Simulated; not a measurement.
System: LaCl3 (P6₃/m, No. 176; cell taken from a computed entry). Method: dielectric-dependent PBEsol hybrid (PAW).

Numerical settings: plane-wave cutoff 460 eV, 6×6×6 k mesh, Fermi–Dirac smearing 0.01 eV, scalar-relativistic PAW data made under PBE.

Cell (relaxed with PBEsol):

LaCl3 is taken in the hexagonal space group P6₃/m (No. 176), Pearson symbol hP8. Conventional cell: a = 7.436 Å, b = 7.436 Å, c = 4.316 Å, α = 90.00°, β = 90.00°, γ = 120.00°. La on 2c is coordinated by 9 Cl at 2.917–2.933 Å. Cl on 6h sees 3 La at 2.917–2.933 Å (trigonal pyramidal). (Neighbours: up to the widest gap in distance over summed covalent radii, below 1.35, at either atom; cation-cation and far metal-metal contacts left out.)

Task: Give the computed band gap and smallest direct gap on the k points sampled.

Result: 
band gap: 6.48 eV (on the SCF k mesh)
smallest direct gap on the k points sampled: 6.49 eV

Spin–orbit coupling is not included.

The computed numbers hold no vibrational or temperature effects.
